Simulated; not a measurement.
A working input for SiNi₂ (Pnma, 12 atoms in the cell) (DFT, PBE, plane waves, default PAW files):

Input:
```yaml
# SiNi2
crystal:
  lattice:
    - [4.87073900, 0.00000000, 0.00000000]
    - [0.00000000, 3.63109200, 0.00000000]
    - [0.00000000, 0.00000000, 6.86198300]
  atoms:
    - { symbol: Si, position_ang: [1.39303135, 2.72331900, 4.21325756] }
    - { symbol: Si, position_ang: [3.47770765, 0.90777300, 2.64872544] }
    - { symbol: Si, position_ang: [1.04233815, 0.90777300, 0.78226606] }
    - { symbol: Si, position_ang: [3.82840085, 2.72331900, 6.07971694] }
    - { symbol: Ni, position_ang: [4.66616796, 2.72331900, 1.39298255], spin: 2.0 }
    - { symbol: Ni, position_ang: [0.20457104, 0.90777300, 5.46900045], spin: 2.0 }
    - { symbol: Ni, position_ang: [2.63994054, 0.90777300, 4.82397405], spin: 2.0 }
    - { symbol: Ni, position_ang: [2.23079846, 2.72331900, 2.03800895], spin: 2.0 }
    - { symbol: Ni, position_ang: [4.01835968, 2.72331900, 3.86329643], spin: 2.0 }
    - { symbol: Ni, position_ang: [0.85237933, 0.90777300, 2.99868657], spin: 2.0 }
    - { symbol: Ni, position_ang: [3.28774883, 0.90777300, 0.43230493], spin: 2.0 }
    - { symbol: Ni, position_ang: [1.58299018, 2.72331900, 6.42967807], spin: 2.0 }
kpoints:
  mp_grid: { grid: [4, 6, 3], shift: [0.5, 0.5, 0.5] }
hamiltonian:
  xc: pbe
  pseudopotentials: { kind: paw }
magnetization:
  spin_polarized: true
scf:
  occupations: { method: fermi_dirac, width: 0.1 }
output:
  forces: true
  eigenvalues: true
  stress: true
```

The run converged in 14 iterations: free energy E − TS (on the zero of these files) -49266.9034 eV; Fermi level (on the code's own zero) 18.92 eV; pressure 22.31 GPa; largest force (vector length) 0.457 eV/Å; size of the cell's spin moment 0.00 μB. Each of these slips is then made, one at a time:

(1)
fractional positions typed under position_ang

(2)
```diff
+  convergence: { dr2_threshold: 1.0e+00 eV }
```

**Question.** How does each altered input end?

**Answer.** 
(1) Fractional and Cartesian coordinates mixed up. The program stopped before any SCF iteration.
```
SCF: the overlap matrix is not positive definite, so this SCF or pass stopped before solving anything: energies and bands computed with it would not be physical. With PAW pseudopotential files every eigenvalue of that matrix must be above 0; at 36 of 36 k-points the lowest is not, and the worst, at k-point 26 (counted from zero), is -2.1e-1 (as com [...]
```

(2) A convergence threshold that is too loose. The run converged in 14 iterations, and against the sound input the free energy stays essentially unchanged (within 1 meV/atom), the pressure stays at 22.31 GPa and the largest force stays at 0.457 eV/Å.

The starting cell comes from a database of published, mostly measured structures (it also holds non-ambient and calculated ones), without a prior relaxation at this level. Its lattice was rescaled by a random factor within 2.5 % of one. The starting moments vanished: the run ended non-magnetic, which need not be the lowest state. The program warned that a starting moment was not kept. In the base run, with a pressure of about 22 GPa the cell is away from its equilibrium volume at this level. The program's pressure includes its estimate of the finite-basis (Pulay) stress.

Left out of this page: 3 runs of the series outside the window shown, repeating another row's setting, or not comparable; 1 run of the series stopped by limits of time or memory.
